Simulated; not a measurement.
**Report: BaSnO$_{3}$ (Pm-3m), hydrostatic pressure**

Cell and atoms are relaxed with PBEsol to each stress (compression positive); bands and masses by PBEsol with spin-orbit coupling, rigid bands (plane waves, PAW).

BaSnO3 has the cubic space group Pm-3m (No. 221), the cubic perovskite structure, Pearson symbol cP5. Cell: a = 4.122 Å, b = 4.122 Å, c = 4.122 Å, α = 90.00°, β = 90.00°, γ = 90.00°. Ba on 1b has 12 O at 2.915 Å (cuboctahedral). Sn on 1a sees 6 O at 2.061 Å (octahedral). O on 3d is coordinated by 2 Sn at 2.061 Å and 4 Ba at 2.915 Å (octahedral). (Neighbours: up to the widest gap in distance over summed covalent radii, below 1.35, at either atom; cation-cation and far metal-metal contacts left out.)

```
stress (GPa)  ln(V/V₀) (%)  gap (eV)  mean mₑ*
------------  ------------  --------  --------
-2.00                 1.36     0.691     0.159
0                        0     0.858     0.170
2.00                 -1.28     1.017     0.180
5.00                 -3.06     1.245     0.193
10.00                -5.74     1.598      0.21
```

 Masses are conductivity masses at 300 K in electron masses, harmonic means over x, y and z.

Q: Estimate the bulk modulus from the two loads next to zero.

A: B ≈ −Δp/Δln V = 4.00 GPa/2.64 % = 152 GPa (PBEsol), a mean over this interval.

Q: How fast does the gap move on either side of zero load?

A: Under tension, (0.691 − 0.858) eV over -2.00 GPa = 84 meV/GPa, or about -12 eV per unit ln V; under compression, (1.017 − 0.858) eV over 2.00 GPa, slightly less per GPa, or about -12 eV per unit ln V. Gaps are resolved to about 0.01 eV, which allows 10 meV/GPa between the two slopes; they part by less, so these rows don't tell them apart.

Masses are those of dilute carriers in rigid bands with one relaxation time, without polarons. Third decimals of gaps are kept for the arithmetic. Every relaxation keeps the starting phase (space group Pm-3m under this load), so a transition, a distortion that breaks the symmetry or fracture can't show.
